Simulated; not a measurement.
**The (101) surface of rutile TiO2 in its 1x1 cell (cut with top plane 2 O, bottom plane 2 O), outermost plane spacing 0.76 Å in the ideal cut**

Computed with HSE06, at the PBE geometry (plane waves to 420 eV, PAW).

Set-up: 30 atoms, O20Ti10, 11.5 Å thick at the start; mesh 4x3x1; 0.025 eV smearing; dipole correction on; single point; on the structure that PBE left under its start's symmetry; no spin, no spin-orbit, no U.

| Property | Result |
|---|---|
| surface energy (mean of both faces) | 1.16 J/m² |
| ionisation potential (bulk valence edge below the top vacuum level) | 7.49 eV |
| electron affinity (the ionisation potential less the bulk band gap) | 4.15 eV |
| cost | roughly 40 core-minutes |
